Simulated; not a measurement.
Start from BeTe in the zinc blende structure (space group F-43m, No. 216; a = 5.604 Å).

One thing is altered: full substitution Te → S, then cell and atoms are relaxed.

Levels (PAW): PBEsol (420 eV, no spin-orbit coupling); r2SCAN (500 eV, scalar-relativistic without spin-orbit coupling).

The geometry is relaxed with PBEsol.

| Quantity | Value |
|---|---|
| PBEsol electron mass | 0.80 mₑ along k, 0.28 mₑ across (at X) |
| PBEsol band gap | 2.91 eV |
| PBEsol gap character | indirect, Γ → X |
| PBEsol pressure | 0.00 GPa |

Task: Predict the electron mass, band gap, gap character and pressure from r2SCAN.

Result: The electron mass becomes 0.78 mₑ along k, 0.28 mₑ across (at X) (PBEsol: 0.80 mₑ along k, 0.28 mₑ across (at X)); the band gap goes up by 0.64 eV, from 2.91 eV to 3.55 eV; the gap character remains indirect, Γ → X; the pressure goes from zero to 1.91 GPa.

Single points use the geometry relaxed with PBEsol. Their cutoffs differ, which shifts pressures a little. Effective masses come from finite differences of ±0.01 Å⁻¹. Along k means along the line from Γ to the band edge. No phonon test of stability was made.
